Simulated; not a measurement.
AlN: band gap against strain

AlN (wurtzite, P6_3mc, 10.645 Å³/atom at rest, c along z) under a strain ε along c (axis z), the other axes held. PBE in a plane-wave DFT program (PAW, default set), 420 eV, 12×12×7 Γ-centred mesh, Fermi-Dirac smearing 0.05 eV; ions are relaxed within the symmetry of each cell. Gaps are the smallest over the k-mesh and a band path, without spin-orbit coupling; in all rows the valence edge lies at Γ and the conduction edge at Γ.

Here s stands for strain and Eg for gap.

```
strain (%)  gap (eV)
----------  --------
0.00           4.034
0.60           4.011
1.20           3.986
1.80           3.959
3.00               ?
```

The 4 complete rows are fitted with a straight line, Eg against s. Means: s 0.90000, Eg 3.9975. About the means, the sum of products is -0.075000 and the sum of squares of s is 1.8000; the slope is their ratio. Least squares gives Eg = 4.0350 - 0.04167·s. Residuals (row less fit): -0.0010, 0.0010, 0.0010, -0.0010; standard error 0.0014 (degrees of freedom: 2). Over these rows the gap moves by -4.2 ± 0.1 eV per unit strain.

Problem. Estimate the missing Eg (s = 3.00); what did the run itself give?

Solution. Eg = 4.0350 - 0.04167 × 3.0 = 3.9100 eV. The calculation gives 3.860 eV, 0.0500 eV below the prediction (28.7 % of the range of Eg with this row included). The row lies outside the fitted rows, so this is an extrapolation. From the scatter of the fitted rows alone, a prediction at this place has a standard error of 0.0027 eV, so the miss is 18.5 times that.

One order more, fitted to all 6 runs of the series, still misses by up to 0.011 eV, far more than the 0.001 eV residuals of the straight line over the first four rows. So the miss isn't simply the next term of a smooth law: the gap falls more steeply beyond the fitted rows, as it would if another valence band became the highest at Γ. Rows are the converged runs of the series near zero and its far end; series whose fitted rows scatter by over a few per cent of the range, as at a crossing or softening among them, aren't shown in this form. Most that stay on the fit to the last digits aren't either.
